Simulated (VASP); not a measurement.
## GaN: stress against strain

GaN (wurtzite, P6_3mc, 11.756 Å³/atom and stress up to 0.19 GPa in the relaxed cell, c along z) under a strain ε along a direction in the basal plane (axis x), the other axes held. PBE in VASP (plane waves, PAW), 600 eV, 12×12×6 Γ-centred mesh, Gaussian smearing 0.05 eV; ions are relaxed, or left where forces stay under 0.02 eV/Å, within the symmetry of each cell. Stress is positive for a compressed cell.

Here s stands for strain and y for stress xx.

| strain (%) | stress xx (GPa) |
|---|---|
| -1.50 | 4.91 |
| -1.00 | 3.20 |
| -0.50 | 1.52 |
| 0.00 | -0.07 |
| 0.50 | -1.70 |
| 1.00 | -3.28 |
| 1.50 | -4.78 |
| 3.00 | ? |

**Question.** Fit y against s with a straight line, and predict the withheld value at s = 3.00.

**Answer.** Means: s 0, y -0.029. About the means, the sum of products is -22.625 and the sum of squares of s is 7.0000; the slope is their ratio. Least squares gives y = -0.029 - 3.2321·s. Residuals (row less fit): 0.091, -0.003, -0.067, -0.041, -0.055, -0.019, 0.097; standard error 0.074 (degrees of freedom: 5). The slope gives the elastic constant C11 = 323 ± 3 GPa (± standard error of the fit, which holds the terms cut off). At the withheld row, y = -0.029 - 3.2321 × 3.0 = -9.725 GPa. The calculation gives -9.10 GPa, 0.625 GPa above the prediction (4.5 % of the range of y in the table). The row lies outside the fitted rows, so this is an extrapolation. From the scatter of the fitted rows alone, a prediction at this place has a standard error of 0.115 GPa, so the miss is 5.4 times that.

A polynomial of degree 2 through the 12 other runs of the series gives -9.11 there, so most of the miss is curvature that the fit leaves out. Rows are the converged runs of the series near zero and its far end, less any whose ions stayed unrelaxed beside relaxed ones; series whose fitted rows scatter by over a few per cent of the range, as at a crossing or softening among them, aren't shown in this form. Most that stay on the fit to the last digits aren't either.
